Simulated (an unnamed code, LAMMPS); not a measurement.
Σ65 (001) twist, annealed from start 1, in Si (diamond structure)

Cell 31.18 × 31.18 × 29.50 Å, Si1326, 1326 atoms. Prepared with modified Tersoff potential of Kumagai et al. (Si.tersoff.mod) (LAMMPS): 40 ps at 1250 K, cooling over 40 ps and minimisation with the cell free along the normal, at the potential's lattice parameter; then scaled to the PBE one. 

That structure was relaxed on with PBE, support functions at accuracy medium on the grid of 420 eV (unnamed code). Basis: localised support functions (accuracy medium) on a full density matrix. k-points: zone centre alone; occupations: Fermi-Dirac, 0.020 eV; spin polarisation not allowed. Spin-orbit coupling is left out.

The relaxation was stopped after a set number of steps, with force components up to 0.260 eV/Å left.

Task: What does DFT change in the classical structure?

Result: The energy falls by 13.6 meV an atom over 14 steps; atoms move by 0.167 Å root mean square, 0.92 Å at most.
| quantity | classical minimum | after DFT steps |
|---|---|---|
| 3-fold atoms (%) | 2.6 | 3.0 |
| 4-fold atoms (%) | 91.9 | 94.7 |
| 5-fold atoms (%) | 5.4 | 2.3 |
| 6-fold atoms (%) | 0.1 | 0.0 |
| spread of bond angles (°) | 10.7 | 9.6 |
| energy over the crystal(s), each by its own level (eV/atom) | 0.143 | 0.141 |
